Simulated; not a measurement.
Consider a (001) superlattice of 6 layers of SrO and 6 of LaN (both in the rock salt type), in-plane lattice that of LaN; the cell holds Sr6O6La6N6.

Method: PBE (plane waves to 420 eV, PAW). Scalar-relativistic, without spin–orbit coupling; PBE gaps are too small against experiment. Its k-point mesh 8×8×1, Fermi–Dirac width 0.01 eV.

**Question.** Predict its period and gap.

**Answer.** period: 31.39 Å
in-plane lattice vector: 3.755 Å
strain of bulk SrO held on this lattice, in plane and along the normal: +2.21 %, then -1.24 %
PBE gap of the superlattice over the mesh and listed points off it: 0.19 eV
